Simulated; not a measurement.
# Cr3C2, pressure series

Take Cr$_{3}$C$_{2}$ (space group Cmcm, No. 63; a = 2.786 Å, b = 9.112 Å, c = 6.836 Å; non-magnetic; a cell from a computed database, its experimental status unchecked) as the base.

Cell and atoms are relaxed at each pressure.

The values are results of PBEsol (PAW, no spin-orbit coupling), not measurements.

Notes on the quantities. enthalpy: H = E + PV relative to the base's energy.

```json
[
 {"variant": "base", "volume per atom": "8.68 Å³", "enthalpy": "–"},
 {"variant": "pressure −2 GPa", "volume per atom": "8.73 Å³", "enthalpy": "-0.11 eV/atom"},
 {"variant": "pressure −1 GPa", "volume per atom": "___", "enthalpy": "-0.05 eV/atom"},
 {"variant": "pressure 0.3 GPa", "volume per atom": "8.67 Å³", "enthalpy": "+0.02 eV/atom"},
 {"variant": "pressure 0.7 GPa", "volume per atom": "8.66 Å³", "enthalpy": "+0.04 eV/atom"},
 {"variant": "pressure 1.5 GPa", "volume per atom": "8.64 Å³", "enthalpy": "+0.08 eV/atom"},
 {"variant": "pressure 3 GPa", "volume per atom": "___", "enthalpy": "+0.16 eV/atom"},
 {"variant": "pressure 5 GPa", "volume per atom": "___", "enthalpy": "+0.27 eV/atom"},
 {"variant": "pressure 7.5 GPa", "volume per atom": "___", "enthalpy": "+0.40 eV/atom"},
 {"variant": "pressure 10 GPa", "volume per atom": "8.44 Å³", "enthalpy": "+0.53 eV/atom"}
]
```

Question: Some entries are withheld; estimate them.

Answer: 
- pressure −1 GPa, volume per atom: 8.70 Å³
- pressure 3 GPa, volume per atom: 8.60 Å³
- pressure 5 GPa, volume per atom: 8.55 Å³
- pressure 7.5 GPa, volume per atom: 8.49 Å³

Load acts through the strain it causes; cell and atoms are relaxed under it. Whether these cells are dynamically stable was not tested. Competing high-pressure phases were not computed. Seeded moments were not kept for the base. The final runs are not spin-polarised.
